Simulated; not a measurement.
Start of a relaxation of (CdSe)6/(MgSe)6 wurtzite (0001) superlattice on MgSe (MgSe held in this type, which need not be the stable form):

```xyz
24
Lattice="4.2570 0.0000 0.0000 -2.1285 3.6867 0.0000 0.0000 0.0000 42.6371" Properties=species:S:1:pos:R:3 pbc="T T T"
Cd     0.0000     2.4578     0.0000
Se     0.0000     2.4578     2.7625
Cd     2.1285     1.2289     3.6736
Se     2.1285     1.2289     6.4361
Cd     0.0000     2.4578     7.3471
Se     0.0000     2.4578    10.1096
Cd     2.1285     1.2289    11.0207
Se     2.1285     1.2289    13.7832
Cd     0.0000     2.4578    14.6942
Se     0.0000     2.4578    17.4567
Cd     2.1285     1.2289    18.3678
Se     2.1285     1.2289    21.1303
Mg     0.0000     2.4578    21.9816
Se     0.0000     2.4578    24.5629
Mg     2.1285     1.2289    25.4142
Se     2.1285     1.2289    27.9955
Mg     0.0000     2.4578    28.8468
Se     0.0000     2.4578    31.4281
Mg     2.1285     1.2289    32.2794
Se     2.1285     1.2289    34.8608
Mg     0.0000     2.4578    35.7121
Se     0.0000     2.4578    38.2934
Mg     2.1285     1.2289    39.1447
Se     2.1285     1.2289    41.7260
```

All values below come from PBE (plane waves to 420 eV, PAW). Spin–orbit coupling is left out. Its k-point mesh 9×9×1, Fermi–Dirac width 0.01 eV.

Held fixed: cell quantities a, b, angles; free forces relaxed under 0.02 eV/Å.

Task: What does it relax into, and how much energy is released?

Result: The energy falls by 0.119 eV, and the end has space group P3m1, which the start had and the run cannot lower.

```xyz
24
Lattice="4.2570 0.0000 0.0000 -2.1285 3.6867 0.0000 0.0000 0.0000 42.5893" Properties=species:S:1:pos:R:3 pbc="T T T"
Cd     0.0000     2.4578     0.0811
Se     0.0000     2.4578     2.7567
Cd     2.1285     1.2289     3.7414
Se     2.1285     1.2289     6.4201
Cd     0.0000     2.4578     7.4060
Se     0.0000     2.4578    10.0847
Cd     2.1285     1.2289    11.0702
Se     2.1285     1.2289    13.7489
Cd     0.0000     2.4578    14.7337
Se     0.0000     2.4578    17.4121
Cd     2.1285     1.2289    18.4009
Se     2.1285     1.2289    21.0788
Mg     0.0000     2.4578    21.9058
Se     0.0000     2.4578    24.5038
Mg     2.1285     1.2289    25.3427
Se     2.1285     1.2289    27.9392
Mg     0.0000     2.4578    28.7778
Se     0.0000     2.4578    31.3742
Mg     2.1285     1.2289    32.2131
Se     2.1285     1.2289    34.8094
Mg     0.0000     2.4578    35.6486
Se     0.0000     2.4578    38.2450
Mg     2.1285     1.2289    39.0803
Se     2.1285     1.2289    41.6824
```
